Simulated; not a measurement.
# A computed series for Cd: point defects

Take a 14-atom supercell of Cd in the hcp (Mg type) structure (space group P6_3/mmc, No. 194; a = 3.016 Å, c = 5.819 Å) at its relaxed geometry as the base.

One neutral defect a cell, atoms relaxed at fixed cell.

All numbers come from PBE (PAW, spin-orbit coupling left out).

| change | pressure | largest displacement of a host atom from its site in the perfect cell |
|---|---|---|
| perfect supercell | 0.0 GPa | – |
| Cd vacancy | -0.9 GPa | 0.46 Å |
| Zn on a Cd site | -0.9 GPa | (withheld) |
| Ag on a Cd site, unshaken start | -0.8 GPa | 0.33 Å |

### Question
What belongs in the blanks?

### Answer

- Zn on a Cd site, largest displacement of a host atom from its site in the perfect cell: 0.17 Å

The cell is small, so the values are those of an ordered compound at a high defect concentration; dilute-limit values will differ. The Ag cell started from the perfect crystal's sites, the others slightly shaken; with a defect in it, this skewed supercell has no symmetry (P1), so none was held in the relaxations.
